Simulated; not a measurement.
## The (311) surface of beta tin in its 1x1 cell, outermost plane spacing 0.41 Å in the ideal cut

Calculation: PBE (plane waves to 420 eV, PAW).

Model: 26-atom slab, 10.1 Å thick at the start (thin: gaps and levels are the slab's own), 6x4x1 mesh, Fermi-Dirac 0.1 eV, dipole correction, all atoms relaxed (they moved by up to 1.8 Å, and the middle of the slab rearranged too, so the results are for a strongly rebuilt thin film rather than a bulk-like beta tin surface); symmetry of the start imposed; no spin, no spin-orbit, no U.

| Property | Result |
|---|---|
| work function of the top face | 4.03 eV |
| energy released by relaxation (whole slab, both faces) | 1.30 eV |
| cost | about 2.5 core-hours (a rough figure) |
